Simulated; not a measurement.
**Sn_Al in wurtzite AlN**

Calculation: PBE, PAW (plane waves to 420 eV). The supercell holds 96 host sites (3×2×2 repeats of the 8-atom orthorhombic cell), with a 2×2×2 shifted k-point sampling for the final energies. Site at the start: the Al site. Finite-size correction: monopole term and site-potential alignment. Dielectric constants: PBE linear response of the host. Host gap at this level: 4.03 eV. A cell of this size leaves errors of a few tenths of an eV. The semilocal functional narrows the gap, so deep levels can fall outside it. Spin–orbit coupling is left out. Each state is the lowest found from its start.

```
charge         moment (μB)  largest move off a lattice site (Å)  image correction with alignment (eV)
------  ------------------  -----------------------------------  ------------------------------------
+1      not spin-polarised                                 0.15                                  0.43
0                      1.0                                 0.35                                  0.00
−1      not spin-polarised                                 0.87                                 -0.04
```

Transition levels above the valence-band maximum: ε(+1/0) = 3.52 eV; ε(0/−1) = 3.27 eV. On the lower envelope of the bound states, inside the gap: (+1/−1) at 3.40 eV; the others aren't thermodynamic.

Flagged in the runs: a host whose relaxation on this sampling wasn't shown to rest, a strain field that reaches the edge of the cell.
